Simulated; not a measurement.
The parent structure is Ca in the fcc (Cu type) structure (space group Fm-3m, No. 225; a = 5.456 Å; relaxed with 0.1 eV smearing). Axes: x, y, z lie along the cube axes.

The values are results of Kohn–Sham DFT with the PBEsol functional, run with PAW and 420 eV plane waves, no spin-orbit coupling, not measurements.

Perturbation: every lattice vector is shortened by 1.50 %; the atoms relax in the strained cell.

**Question.** Predict the stress tensor and what it implies for the stiffness.

**Answer.** Stress of the strained cell less that of the base (GPa, compression positive):
```
    0.9     0.0     0.0
    0.0     0.9     0.0
    0.0     0.0     0.9
```

Then B = −ΔP/(ΔV/V₀) with ΔV/V₀ = -0.0443 gives secant stiffness values (nonlinear terms included at this strain): B ≈ 20 GPa.

As a check, the harmonic strain energy −½ V₀ Δσ:ε is 5.0 meV/atom; the computed energy rise is 4.9 meV/atom.

Stability against distortions was not tested.
